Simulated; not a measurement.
## A computed series for CsPbBr3: response to strain

Start from CsPbBr3 in the cubic perovskite structure (space group Pm-3m, No. 221).

```yaml
crystal:
  lattice:
    - [5.87207, 0.00000, 0.00000]
    - [0.00000, 5.87207, 0.00000]
    - [0.00000, 0.00000, 5.87207]
  atoms:
    - { symbol: Cs, position: [0.00000, 0.00000, 0.00000] }
    - { symbol: Pb, position: [0.50000, 0.50000, 0.50000] }
    - { symbol: Br, position: [0.50000, 0.00000, 0.50000] }
    - { symbol: Br, position: [0.00000, 0.50000, 0.50000] }
    - { symbol: Br, position: [0.50000, 0.50000, 0.00000] }
```

Cartesian axes are those of the cell as printed.

Strains are applied to the cell and any free atomic positions relax; under biaxial strain the out-of-plane vector relaxes too.

Computed with PBEsol, spin-orbit coupling left out.

| biaxial strain, plane normal [001], relaxed out of plane (%) | out-of-plane strain (%) |
|---|---|
| 0 | 0.00 |
| 0.6 | -0.15 |
| 1.2 | -0.29 |
| 1.8 | ? |
| 2.4 | -0.57 |
| 3 | -0.71 |

Task: Fit ε⊥ = −νε + γε² (strains in %) to the rows shown and predict the withheld row.

Result: Least squares on the printed values gives ν = 0.25 (the biaxial Poisson response) and γ = 0.003 (largest residual 0.00 %); this predicts -0.43 %, and the run gives -0.43 %, in agreement.

No phonon test of stability was made. Many cubic perovskites are stable only at high temperature; tilts and polar distortions were not tested. This is not the structure that CsPbBr3 has at room temperature and ambient pressure.
